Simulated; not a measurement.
A set of related cells and their size of the site moment on Ni.

Cell A: NiH (rock salt, Fm-3m), 2 atoms in the cell; this is a structure built by hand that this text hasn't matched to a measured one; spin state with PBE: no moments, k-point mesh 16×16×16 on the run's own vectors.
```
NiH
1.0
    0.00000     1.86118     1.86118
    1.86118     0.00000     1.86118
    1.86118     1.86118     0.00000
Ni H
1 1
Cartesian
  0.00000   0.00000   0.00000
  1.86118   1.86118   1.86118
```

Cell B: Ni3H4 (Pm-3m), 7 atoms in the cell; this is a structure built by hand that this text hasn't matched to a measured one; spin state with PBE: no moments, k-point mesh 10×10×10 on the run's own vectors.
```
CELL_PARAMETERS angstrom
      3.59292     0.00000     0.00000
      0.00000     3.59292     0.00000
      0.00000     0.00000     3.59292
ATOMIC_POSITIONS crystal
  Ni 0.00000 0.50000 0.50000
  Ni 0.50000 0.00000 0.50000
  Ni 0.50000 0.50000 0.00000
  H  0.50000 0.00000 0.00000
  H  0.00000 0.50000 0.00000
  H  0.00000 0.00000 0.50000
  H  0.50000 0.50000 0.50000
```

Cell C: NiH (Pm-3m), 6 atoms in the cell; this is a structure built by hand that this text hasn't matched to a measured one; spin state with PBE: parallel moments, net moment 0.5 μB a cell, k-point mesh 10×10×10 on the run's own vectors.
```yaml
crystal:
  lattice:
    - [3.52890, 0.00000, 0.00000]
    - [0.00000, 3.52890, 0.00000]
    - [0.00000, 0.00000, 3.52890]
  atoms:
    - { symbol: Ni, position: [0.00000, 0.50000, 0.50000] }
    - { symbol: Ni, position: [0.50000, 0.00000, 0.50000] }
    - { symbol: Ni, position: [0.50000, 0.50000, 0.00000] }
    - { symbol: H, position: [0.50000, 0.00000, 0.00000] }
    - { symbol: H, position: [0.00000, 0.50000, 0.00000] }
    - { symbol: H, position: [0.00000, 0.00000, 0.50000] }
```

All numbers come from an electronic-structure code, plane waves with PAW, the program's default PAW set, cutoff 420 eV. The structures are at rest with PBE. Neutral cells; Fermi-Dirac smearing of at most 0.05 eV in the solids, energies taken to zero width. The structures are the rest points that the relaxations reached, not proven lowest. No search over spin orders was made beyond those shown. A dispersion term ran beside these levels; it doesn't touch the electrons. Spin density integrated in a sphere around each atom; mean over the atoms, with the range where they differ.

Values (μB):

```
system   PBE
------  ----
A       0.00
B       0.00
C       0.19
```

With PBE the value is lowest for A and B and highest for C.
